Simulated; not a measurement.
CdTe under load (space group Imm2), r2SCAN with spin-orbit coupling, rigid bands. Condition of this run: uniaxial stress along [110] of -0.5 GPa (compression positive) (the target of the relaxation). Band gap 0.97 eV, N_c = 7.11e17 cm⁻³ and N_v = 9.16e18 cm⁻³ at 300 K, conductivity masses along x (a = (0.02, 3.27, 3.22) Å; b = (3.27, 0.02, 3.22) Å; c = (3.29, 3.29, 0.00) Å) of 0.0986 mₑ (electrons) and 0.520 mₑ (holes). Take k_BT = 0.02585 eV.

Task: What thermal injection velocity √(2k_BT/πm) limits a ballistic channel along x?

Result: 1.71e7 cm/s for electrons and 7.46e6 cm/s for holes, a ratio of √(m_h/m_e) = 2.30, for dilute carriers.

Task: A film of it is 5 nm thick, with its normal along x. Estimate the confinement energies in an infinite well.

Result: ħ²π²/(2m t²) = 0.376 eV·nm²/(m/mₑ × t²) gives 153 meV for electrons and 28.9 meV for holes, so the gap would widen to about 1.15 eV. Finite barriers and nonparabolic bands lower this, and with several valleys or bands the heaviest mass along the normal sets the lowest level, not this average.

Task: Find the intrinsic carrier density and the intrinsic Fermi level.

Result: n_i = √(N_c N_v) exp(−E_g/2k_BT) = 2.55e18 × exp(−18.76) = 1.8e10 cm⁻³. The level lies (k_BT/2) ln(N_v/N_c) = 33 meV from mid-gap (positive towards the conduction band). Each 0.1 eV added to the gap lowers n_i by a factor of 6.9.

Rigid bands with the computed gap; masses take one relaxation time for all states. Geometry: cell and atoms relaxed with PBEsol.
